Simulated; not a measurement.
**Quick settings and what they miss: Mg (P6_3/mmc, 2 atoms in the cell)**

Self-consistent single point.

```xyz
2
Lattice="3.1815 0.0000 0.0000 -1.5908 2.7553 0.0000 0.0000 0.0000 5.1566" Properties=species:S:1:pos:R:3 pbc="T T T"
Mg     0.0000     1.8369     1.2892
Mg     1.5908     0.9184     3.8675
```

Method of the run: PBE, PAW files (plane waves).

Base settings: basis.ecutwfc = 420 eV; kpoints.mp_grid.grid = 16 16 9; hamiltonian.xc = pbe; hamiltonian.pseudopotentials = {kind: paw} (the program's default PAW files); scf.occupations.method = methfessel_paxton; scf.occupations.width = 0.05 eV.

Tight run (finer mesh or higher cutoff; not a proven limit): basis.ecutwfc: 420 eV → 590 eV; kpoints.mp_grid.grid: 16 16 9 → 22 22 13; scf.convergence.dr2_threshold: default (1e-07 eV) → 1e-09 eV. It gave Fermi level (on the code's own zero) 5.73 eV; pressure 0.58 GPa.

Quick runs, as changes from the base:
- A: the base itself
- B: basis.ecutwfc: 420 eV → 250 eV; kpoints.mp_grid.grid: 16 16 9 → 6 6 6; hamiltonian.xc: pbe → lda; scf.convergence.dr2_threshold: default (1e-07 eV) → 0.001 eV [LDA (PW92)]
- C: basis.ecutwfc: 420 eV → 335 eV; kpoints.mp_grid.grid: 16 16 9 → 6 6 6; scf.convergence.dr2_threshold: default (1e-07 eV) → 0.0001 eV
- D: basis.ecutwfc: 420 eV → 335 eV; kpoints.mp_grid.grid: 16 16 9 → 2 2 2; scf.occupations.width: 0.05 eV → 0.2 eV
- E: basis.ecutwfc: 420 eV → 295 eV; kpoints.mp_grid.grid: 16 16 9 → 8 8 8

Energies are extrapolated to zero smearing width, which holds to low order in the width alone.

Dashes: energy of B, another energy zero.

† marks runs with another functional, U, potentials or spin treatment: their distance from the tight run is not a convergence error alone.

The count of work is k-points × plane waves × bands × iterations; it is no time. 

Pressures in the table are the program's without its Pulay estimate, at a fixed set of plane waves; the tight run's value above holds the estimate.

The starting cell comes from a database of computed structures (which also holds hypothetical and non-ambient phases and stackings), without a prior relaxation at this level. Its lattice was rescaled by a random factor within 2.5 % of one.

```csv
run,energy less tight (meV/atom),pressure less tight (GPa),count of work / tight
A,2.8,0.00,0.21
B†,–,-16.12,0.012
C,32.5,-0.33,0.018
D,574.8,1.03,0.0033
E,24.0,-2.53,0.036
```

Among the runs at the tight run's level, the energy misses run from 2.8 to 574.8 meV/atom.

Left out of this page: 1 run of the series unsound by tests on forces, stress, charge or solver warnings.

Keys are those of the program.
